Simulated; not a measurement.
Effect of Pb interstitial (started 2.60 Å from the nearest host atom) on PbS

Base system: an 8-atom supercell of PbS in the rock salt structure (space group Fm-3m, No. 225; a = 6.009 Å) at its relaxed geometry.

One thing is altered: a neutral Pb interstitial (started 2.60 Å from the nearest host atom), atoms relaxed at fixed cell, starting from a slightly rattled geometry.

Calculations: PBE, PAW, 420 eV (scalar-relativistic without spin-orbit coupling). Settings: 4×4×4 k-points, 0.01 eV Fermi–Dirac smearing.

```csv
quantity,base,changed,shift
pressure,0.1 GPa,6.7 GPa,+6.53 GPa
largest displacement of a host atom from its site in the perfect cell (common shift of the host atoms removed),–,1.36 Å,–
final site of the added atom,–,3 S at 2.77–2.78 Å (trigonal pyramidal),–
```

Final structure:

```
Pb5S4
1.0
   -6.00891     0.00000     0.00000
    0.00000     0.00000     6.00891
    0.00000     6.00891     0.00000
S Pb
4 5
Direct
  0.10941   0.84420   0.14713
  0.35596   0.10623   0.65331
  0.58778   0.58061   0.91384
  0.84742   0.35226   0.39157
  0.45899   0.68795   0.49668
  0.00784   0.45820   0.80891
  0.93669   0.93662   0.56611
  0.68826   0.99716   0.04491
  0.27017   0.26910   0.22902
```

The cell is small, so the values are those of an ordered compound at a high defect concentration; dilute-limit values will differ. A case with no gap was solved on a k-mesh chosen for an insulator, which is coarse for it. Starting moments died away, wholly or in part, for Pb interstitial (started 2.60 Å from the nearest host atom); another magnetic solution may exist. The defect cell is spin-polarised and ends with 0.0 μB.
